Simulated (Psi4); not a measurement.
Psi4 1.11, PBE0/def2-svp: Si(CCH)2(Cl)(Me) (C#C[Si](C)(Cl)C#C), 12 atoms. The geometry is a generated start, not checked to be a minimum at this level.

```json
{
  "task": "energy",
  "method": "pbe0",
  "basis": "def2-svp",
  "memory": "3 GB",
  "maxiter": "100",
  "keys_of_the_molecule_block": "symmetry c1",
  "scf_type": "df (default)",
  "guess": "auto, which took SAD (default)",
  "scf_initial_accelerator": "adiis (default)",
  "e_convergence": "1e-06 (default)",
  "d_convergence": "1e-06 (default)",
  "dft_radial_points": "75 (default)",
  "dft_spherical_points": "302 (default)",
  "basis_functions": "131",
  "grid_points": "256568"
}
```

```xyz
12

C      2.8684     0.0954    -0.4564
C      1.7254    -0.0306    -0.1061
Si    -0.0166    -0.2913     0.4737
C     -0.9927    -1.3370    -0.7788
Cl     0.0421    -1.2178     2.2899
C     -0.8044     1.3742     0.6822
C     -1.3236     2.4485     0.8274
H      3.8638     0.2219    -0.7731
H     -0.5407    -2.3154    -0.9154
H     -2.0176    -1.4889    -0.4501
H     -1.0247    -0.8476    -1.7475
H     -1.7796     3.3886     0.9542
```

One run each on 2 threads. Values of diis_max_vecs tried: 3, 6, 10 (default), 20.

Problem. Predict the course of the SCF iterations along this series.

Solution. Fewest SCF iterations, within one of each other: 6 with 8, 10 (default) with 8, 20 with 8. The count rises to 14 at 3. All converge to one solution.

```
diis_max_vecs  SCF iterations            end
-------------  --------------  -------------
3                          14  same solution
6                           8  same solution
10 (default)                8  same solution
20                          8  same solution
```
